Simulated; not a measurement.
## Effect of tensor shear ε_xy = +1.67 % on BaTiO3

Base system: BaTiO$_{3}$ in the cubic perovskite structure (space group Pm-3m, No. 221; a = 4.019 Å). Axes: x, y, z lie along the cube axes.

Modification: tensor shear ε_xy = +1.67 % (engineering shear γ = 0.0334); the atoms relax in the strained cell.

Method: PBE/PAW, spin-orbit coupling left out. k-mesh 8×8×8 (Γ-centred); smearing 0.05 eV (Fermi–Dirac).

Volume per atom: 12.98 Å³ (base 12.99 Å³)
Shortest interatomic distance: 201.0 pm (base 201.0 pm)
Energy relative to the base (free energy F): +5.4 meV/atom
Pressure (mean of the normal stresses, compression positive): 1.0 kbar (base 0.0 kbar)
Band gap: 1.70 eV (base 1.78 eV)
Gap character: indirect, T → Γ
Smallest direct gap: 1.74 eV (base 1.90 eV)
Stress (xx, yy, zz, yz, xz, xy; compression positive): (0.12, 0.12, 0.06, 0.00, 0.00, -3.99) GPa

Cost of the whole job for the changed cell (relaxation, final SCF and bands): around 22 core-seconds (rough).

Stability against distortions was not tested. The final runs are not spin-polarised. Many cubic perovskites are stable only at high temperature; tilts and polar distortions were not tested. This is not the structure that BaTiO3 has at room temperature and ambient pressure. Labels are those of the standard path for the cell's own space group.
